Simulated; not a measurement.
Start of a relaxation of rock-salt ZrN (0 0 1) on zinc-blende GaSb (0 0 1) (film strained to the substrate, faces as cut), prepared with a machine-learned potential:

```xyz
27
Lattice="4.3930 0.0000 0.0135 0.0000 4.3930 0.0133 -0.6469 1.5483 28.2307" Properties=species:S:1:pos:R:3 pbc="T T T"
Ga     0.0248     4.4078     6.1394
Ga     2.2788     2.1827     3.0406
Ga     0.0405     4.4232    12.2939
Ga     2.2277     2.2205     9.2167
Ga     2.2652     2.1698    15.3925
Sb     0.0633     2.2120     4.6075
Sb     2.6323     4.3763     1.4367
Sb     0.0305     2.2281    10.7463
Sb     2.2200     4.4177     7.6871
Sb     0.0713     1.8221    16.9952
Sb     2.2362     4.3849    13.8259
N      2.6145     5.6052    22.0027
N      0.4131     3.4043    22.0032
N      0.4341     1.2115    19.9203
N      2.6017     3.4494    19.8573
N      2.5877     5.5635    26.7416
N      0.3501     3.3954    26.8090
N      0.3963     5.5831    24.6694
N      2.5875     3.3838    24.6676
Zr     0.4151     5.6013    22.1405
Zr     2.6093     3.4071    22.1202
Zr     2.6186     1.2452    19.5409
Zr     0.4147     3.4308    19.5612
Zr     0.3690     5.5824    27.1065
Zr     2.5547     3.3789    27.1204
Zr     2.5921     5.5825    24.5361
Zr     0.3924     3.3874    24.5455
```

Level of theory: PBE (plane waves to 420 eV, PAW). No spin–orbit coupling; the runs are not spin-polarised. Its k-point mesh 7×7×1, Fermi–Dirac width 0.05 eV.

Held fixed: cell quantities a, b, gamma; free forces relaxed under 0.04 eV/Å.

Question: What does it relax into, and how much energy is released?

Answer: The energy falls by 0.694 eV, and the end has space group P1.

```xyz
27
Lattice="4.3918 -0.0011 0.1042 -0.0011 4.3919 0.0966 -0.0642 2.0838 28.1069" Properties=species:S:1:pos:R:3 pbc="T T T"
Ga     0.5279     4.4293     6.1451
Ga     2.8021     2.1268     3.0511
Ga     0.3567     4.2681    12.3531
Ga     2.6487     2.1399     9.2530
Ga     2.6338     1.9990    15.4560
Sb     0.5683     2.2643     4.5409
Sb     2.8474     4.4054     1.4636
Sb     0.4149     2.1074    10.7524
Sb     2.6859     4.3706     7.7495
Sb     0.3574     1.9447    17.0238
Sb     2.5174     4.2304    13.9592
N      2.9758     6.2196    22.1125
N      0.7762     4.0209    22.0412
N      0.8512     1.8721    19.8881
N      2.9907     4.0735    19.8172
N      2.8586     6.0912    26.7144
N      0.6594     3.9528    26.8314
N      0.7135     6.1624    24.6359
N      2.9142     3.9618    24.6180
Zr     0.7798     6.2186    22.1664
Zr     2.9654     4.0181    22.2035
Zr     3.0303     1.8765    19.7780
Zr     0.7867     4.0838    19.3344
Zr     0.6509     6.1444    27.2213
Zr     2.8550     3.9130    26.8931
Zr     2.9160     6.1585    24.5373
Zr     0.7160     3.9713    24.4781
```
